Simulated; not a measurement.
Take TiC in the rock salt structure (space group Fm-3m, No. 225; a = 4.333 Å; relaxed with 0.1 eV smearing) as the base. Axes: x, y, z lie along the cube axes.

Structures relaxed with DFT with PBE, PAW potentials and a 420 eV plane-wave cutoff, no spin-orbit coupling.

Base:

Simulated powder pattern, Mo Kα, λ = 0.71073 Å (kinematic, ideal powder, no thermal factors, no anomalous dispersion; the 14 strongest lines at most, above 2 %, up to 2θ = 40°):

```json
[
 {"2θ (°)": "16.33", "I/Imax (%)": "84", "hkl": "(111)"},
 {"2θ (°)": "18.88", "I/Imax (%)": "100", "hkl": "(200)"},
 {"2θ (°)": "26.83", "I/Imax (%)": "63", "hkl": "(220)"},
 {"2θ (°)": "31.57", "I/Imax (%)": "34", "hkl": "(311)"},
 {"2θ (°)": "33.01", "I/Imax (%)": "20", "hkl": "(222)"},
 {"2θ (°)": "38.30", "I/Imax (%)": "8.8", "hkl": "(400)"}
]
```

It is then changed as follows: compressive biaxial strain of 1.50 % in the plane normal to [001], as in epitaxy on a mismatched substrate; the out-of-plane cell vector and the atoms relax.

**Question.** Predict the new powder pattern.

**Answer.** 
Simulated powder pattern, Mo Kα, λ = 0.71073 Å (kinematic, ideal powder, no thermal factors, no anomalous dispersion; the 14 strongest lines at most, above 2 %, up to 2θ = 40°):

| 2θ (°) | d (Å) | I/Imax (%) | hkl |
|---|---|---|---|
| 16.46 | 2.482 | 100 | (111) |
| 18.74 | 2.183 | 42 | (002) |
| 19.17 | 2.134 | 78 | (200) |
| 26.94 | 1.526 | 51 | (202) |
| 27.24 | 1.509 | 24 | (220) |
| 31.46 | 1.311 | 14 | (113) |
| 31.99 | 1.289 | 27 | (311) |
| 33.27 | 1.241 | 24 | (222) |
| 38.01 | 1.091 | 3.7 | (004) |
| 38.91 | 1.067 | 6.7 | (400) |

The indices refer to the base's conventional cell; one index is shown for lines that coincide. The space group is now I4/mmm (No. 139).

Stability against distortions was not tested. All final runs are without spin polarisation.
